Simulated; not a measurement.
## SnTe: response to strain

The reference is SnTe in the rock salt structure (space group Fm-3m, No. 225; a = 6.4093 Å). Axes: x, y, z lie along the cube axes.

Strains are applied to the cell and any free atomic positions relax; under biaxial strain the out-of-plane vector relaxes too; under stress the whole cell relaxes.

Levels (PAW, earlier PAW set): PBE (420 eV, without spin-orbit coupling); r2SCAN (500 eV, no spin-orbit coupling).

The base cell above is that of PBE; each level relaxes its own structures.

Notes on the quantities. energy relative to the base: free energy F.

```tsv
case	energy relative to the base, PBE	energy relative to the base, r2SCAN
biaxial strain −4.18 %, plane normal [001], relaxed out of plane	+50 meV/atom	+53 meV/atom
biaxial strain −0.90 %, plane normal [001], relaxed out of plane	+2.1 meV/atom	+2.2 meV/atom
isotropic strain −3.07 %	+39 meV/atom	+42 meV/atom
isotropic strain −2.89 %	+35 meV/atom	+37 meV/atom
isotropic strain +5.32 %	+89 meV/atom	+95 meV/atom
uniaxial strain ε_zz = +2.01 %	+4.4 meV/atom	+4.7 meV/atom
uniaxial strain ε_zz = +2.79 %	+8.1 meV/atom	+8.8 meV/atom
uniaxial stress, 3 GPa compression along z	+6.6 meV/atom	+6.1 meV/atom
uniaxial stress, 3 GPa tension along x	+11 meV/atom	+9.2 meV/atom
uniaxial stress, 5 GPa tension along x	+41 meV/atom	+33 meV/atom
tensor shear ε_yz = +1.80 %	+2.2 meV/atom	+2.4 meV/atom
strain tensor (xx, yy, zz, yz, xz, xy) = (+0.20, −0.19, +0.67, −0.79, +1.15, +1.96) %	+4.4 meV/atom	+4.8 meV/atom
```

The two levels differ by at most about 8.1 meV/atom. They disagree on the order of uniaxial stress, 5 GPa tension along x and isotropic strain −3.07 % and of 1 more pair.

Beyond what the load breaks, stability against distortions was not tested. All final runs are without spin polarisation.
